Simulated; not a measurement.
The parent structure is HgTe in the zinc blende structure (space group F-43m, No. 216; a = 6.651 Å). Axes: x, y, z lie along the cube axes.

(Cell as relaxed with PBE.)

Levels (PAW): PBE (420 eV, no SOC); PBEsol (420 eV, scalar-relativistic without spin-orbit coupling).

Each level relaxes its own structure.

```
base                      PBE    PBEsol
-------------------  --------  --------
volume per atom      36.77 Å³  34.48 Å³
lattice parameter a   6.651 Å   6.510 Å
band gap                 zero      zero
```

Perturbation: tensor shear ε_xy = +2.35 % (engineering shear γ = 0.0470), atoms relaxed at fixed cell.

| quantity | PBE | PBEsol |
|---|---|---|
| valley order (the lowest conduction-band minima on the path, energy above the VBM, named in the base's zone) | Γ 0.01 eV; L along [1-1-1] 0.46 eV; L along [111] 0.79 eV | Γ 0.01 eV; L along [1-1-1] 0.37 eV; L along [111] 0.74 eV |
| shortest interatomic distance | 2.871 Å | 2.814 Å |
| energy relative to the base (free energy F) | +4.9 meV/atom | +5.0 meV/atom |

Both order the valleys alike; PBE's shortest interatomic distance lies 0.057 Å above PBEsol's (2.0 %). Neither level is exact; PBEsol is the comparison here, not a measurement.

With Hg and Te present, leaving out spin-orbit coupling can change the band edges. The cells carry an imposed strain or load. Stability against distortions was not tested. All final runs are without spin polarisation. Gaps under 0.05 eV, about the width of the smearing, are given as zero. The zero or small gap of HgTe can change with the level of theory.
